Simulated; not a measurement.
Unnamed-code run on CdSiP₂ (P1, 8 atoms in the cell): self-consistent single point.

Level of theory: PBE (plane waves, PAW; the unnamed code).

The change in words: atoms moved at random. Reference geometry:
```
CELL_PARAMETERS angstrom
     -2.72093     2.72093     5.36212
      2.72093    -2.72093     5.36212
      2.72093     2.72093    -5.36212
ATOMIC_POSITIONS crystal
  Cd 0.75000 0.25000 0.50000
  Cd 0.00000 0.00000 0.00000
  Si 0.25000 0.75000 0.50000
  Si 0.50000 0.50000 0.00000
  P  0.13240 0.12500 0.50740
  P  0.61760 0.62500 0.49260
  P  0.37500 0.86760 0.99260
  P  0.87500 0.38240 0.00740
```

Reference input (self-consistent single point, DFT, PBE, plane waves, default PAW files): basis.ecutwfc = 30.9 Ry; kpoints.mp_grid.grid = 6 6 6; hamiltonian.xc = pbe; hamiltonian.pseudopotentials = {kind: paw} (the program's default PAW files); scf.occupations.method = gaussian; scf.occupations.width = 0.02 Ry. This run's input differs from it in these lines:

Unnamed-code input:
```diff
@@ -6,10 +6,10 @@
   atoms:
-    - { symbol: Cd, position: [0.75000000, 0.25000000, 0.50000000] }
-    - { symbol: Cd, position: [0.00000000, 0.00000000, 0.00000000] }
-    - { symbol: Si, position: [0.25000000, 0.75000000, 0.50000000] }
-    - { symbol: Si, position: [0.50000000, 0.50000000, 0.00000000] }
-    - { symbol: P, position: [0.13240000, 0.12500000, 0.50740000] }
-    - { symbol: P, position: [0.61760000, 0.62500000, 0.49260000] }
-    - { symbol: P, position: [0.37500000, 0.86760000, 0.99260000] }
-    - { symbol: P, position: [0.87500000, 0.38240000, 0.00740000] }
+    - { symbol: Cd, position: [0.74584400, 0.26546700, 0.51250900] }
+    - { symbol: Cd, position: [-0.00345500, -0.00459000, -0.00957900] }
+    - { symbol: Si, position: [0.24409100, 0.75029900, 0.49330600] }
+    - { symbol: Si, position: [0.50782900, 0.49306100, 0.00119500] }
+    - { symbol: P, position: [0.13234100, 0.11845800, 0.50002700] }
+    - { symbol: P, position: [0.61899400, 0.61906100, 0.49143200] }
+    - { symbol: P, position: [0.37622200, 0.87299500, 0.99645900] }
+    - { symbol: P, position: [0.87813300, 0.38525100, 0.01465200] }
 basis:
```

Output, abridged:

```
SCF iter   1: F=—  HF=-20803.439710 eV  |F-HF|=—  |Δ(HF+E_count)|=         —  Δρ=1.16e-3  dr2=1.99e-3  ethr=1.77e-3  ⟨swp⟩=8.1  Hψ=22065  notcnv=0
all-band conjugate gradients solve this SCF's bands
preconditioner: auto → Resta (q_TF=auto, 2.369 Å⁻¹)
SCF iter   2: F=—  HF=-20803.437234 eV  |F-HF|=—  |Δ(HF+E_count)|=   2.48e-3  Δρ=6.93e-4  dr2=5.89e-4  ethr=2.93e-6  ⟨swp⟩=3.6  Hψ=10309  notcnv=0
SCF iter   3: F=—  HF=-20803.437305 eV  |F-HF|=—  |Δ(HF+E_count)|=   7.16e-5  Δρ=1.68e-4  dr2=4.93e-5  ethr=8.65e-7  ⟨swp⟩=2.0  Hψ=7390  notcnv=0
SCF iter   4: F=—  HF=-20803.437408 eV  |F-HF|=—  |Δ(HF+E_count)|=   1.03e-4  Δρ=6.20e-5  dr2=7.34e-6  ethr=7.25e-8  ⟨swp⟩=2.0  Hψ=5712  notcnv=0
SCF iter   5: F=—  HF=-20803.437410 eV  |F-HF|=—  |Δ(HF+E_count)|=   1.51e-6  Δρ=1.25e-5  dr2=3.17e-7  ethr=1.08e-8  ⟨swp⟩=2.0  Hψ=7398  notcnv=0
SCF iter   6: F=-20803.437410 eV  HF=-20803.437410 eV  |F-HF|=6.18e-9  |Δ(HF+E_count)|=   1.80e-7  Δρ=5.92e-6  dr2=5.40e-8  ethr=1.47e-10  ⟨swp⟩=11.5  Hψ=23944  notcnv=0
SCF 1 converged in 6 iterations: F = -20803.437410 eV  dr2 = 5.40e-8
Free energy (F): -20803.437410 eV
Internal energy: -20803.437372 eV  (E = F + TS)
E sigma→0 (E₀):  -20803.437391 eV
Entropy (-TS):   -0.000038 eV (-0.005 meV/atom)
Fermi energy:    9.340920 eV
--- Forces (eV/Å), atoms counted from 1 ---
  atom   1  Cd    -1.11254906     0.79849839    -0.21709000
  atom   2  Cd     0.07981107     0.01958105    -0.06285023
  atom   3  Si     0.11756854     0.64261294    -0.02526837
  atom   4  Si     0.44549556    -0.59017396    -0.08398347
  atom   5  P      0.63177445     2.15431881    -0.18041924
  atom   6  P      0.58441893    -3.45937847     0.55824992
  atom   7  P     -3.04721087     0.32164670     0.03373120
  atom   8  P      2.30068961     0.11289560    -0.02236884
--- Stress (GPa, compression-positive) ---
        9.577806      -0.352833       1.209922
       -0.352833       9.660011      -1.061261
        1.209922      -1.061261       8.770856
  P = ⅓ Tr σ = 9.3362 GPa (93.362 kbar)
  The stress holds the Pulay correction. Without it, at fixed plane waves, as pw.x and ABINIT print it: P = 9.2991 GPa
```

The run converged in 6 iterations. Against the reference run the free energy rises by 23.1 meV/atom, the pressure goes from 8.97 to 9.34 GPa, the largest force goes from 2.649 to 3.553 eV/Å and the gap on the mesh goes from 1.182 to 1.146 eV.

The starting cell was generated: these elements placed on a structure prototype, without a prior relaxation; it need not be a known phase or ordering of this composition. For this run, on top of that: atoms moved at random. With a pressure of about 9 GPa the cell is away from its equilibrium volume at this level. Forces in this geometry exceed 1 eV/Å. The unnamed code's pressure includes its estimate of the finite-basis (Pulay) stress.

Cost on one core of a shared machine: roughly 30 s.
